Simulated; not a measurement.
Take MoTe$_{2}$ in the 2H-MoS2 type structure (space group P6_3/mmc, No. 194; a = 3.497 Å, c = 13.697 Å; layered, stacked along the Cartesian z axis) as the base.

Perturbation: a free-standing slab of 3 layers (9 atoms, 3 a layer) is cut normal to the stacking axis, with 15 Å of vacuum and the in-plane cell relaxed.

Levels (PAW, earlier PAW set): PBE-D3(BJ) (420 eV, spin-orbit coupling left out); r2SCAN (500 eV, no SOC).

The geometry is relaxed with PBE-D3(BJ).

- PBE-D3(BJ) band gap: 0.72 eV
- PBE-D3(BJ) smallest direct gap: 1.11 eV
- PBE-D3(BJ) width of the top valence band: 0.99 eV

Q: Predict the band gap, smallest direct gap and width of the top valence band from r2SCAN.

A: The band gap goes up by 0.14 eV to 0.86 eV; the smallest direct gap goes up by 0.09 eV to 1.20 eV; the width of the top valence band goes up by 0.064 eV, from 0.99 eV to 1.06 eV.

Single points use the geometry relaxed with PBE-D3(BJ). With Te present, leaving out spin-orbit coupling can change the band edges. Stability against distortions was not tested. The program warned that a D3 coordination switch lies within reach, so dispersion energies are less smooth here.
